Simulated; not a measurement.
**Formation energy of NbN (rock salt, Fm-3m) from the elements: levels of theory**

Consider the formation energy of NbN (rock salt, Fm-3m) from the elements. Reaction: Nb (bcc) + 1/2 N2 (gas) → NbN (rock salt). Negative: the products are lower in energy. The value is per atom of the solid.

NbN (rock salt, Fm-3m), 2 atoms in the cell; metallic (partly filled levels) with PBE; spin state with PBE: run without spin. Conventional cell: a = b = c = 4.421 Å, α = β = γ = 90.00°.

The program with PAW potentials; structures come from PBE relaxations, nuclei static, no net charge. The program runs with its PAW set soft_1. Other levels take these structures, unless marked own geometry. The lattices are those relaxed with PBE, so at other levels the solids can be strained, which adds to the spread. A dispersion term (D3(BJ), or D4 for r2SCAN) was computed beside these levels and is taken off wherever the name lacks it. The d electrons get no Hubbard U.

```json
[
 {"Method": "PBE", "value (eV/atom)": "-0.95"},
 {"Method": "PBE+D3(BJ)", "value (eV/atom)": "-1.08"},
 {"Method": "LDA", "value (eV/atom)": "(withheld)"},
 {"Method": "PBEsol", "value (eV/atom)": "-1.16"},
 {"Method": "RPBE", "value (eV/atom)": "(withheld)"},
 {"Method": "r2SCAN+D4", "value (eV/atom)": "-1.18"},
 {"Method": "r2SCAN (own geometry)", "value (eV/atom)": "-1.10"}
]
```

**Question.** What belongs in the gaps?

**Answer.** 
- LDA, value (eV/atom): -1.36
- RPBE, value (eV/atom): -0.78

The levels span 0.58 eV/atom, from LDA (-1.36) to RPBE (-0.78).

Rough cost of one single point on NbN (rock salt), against PBEsol's on the same shared machine and with each level's own mesh and cutoff: r2SCAN about 2 times.
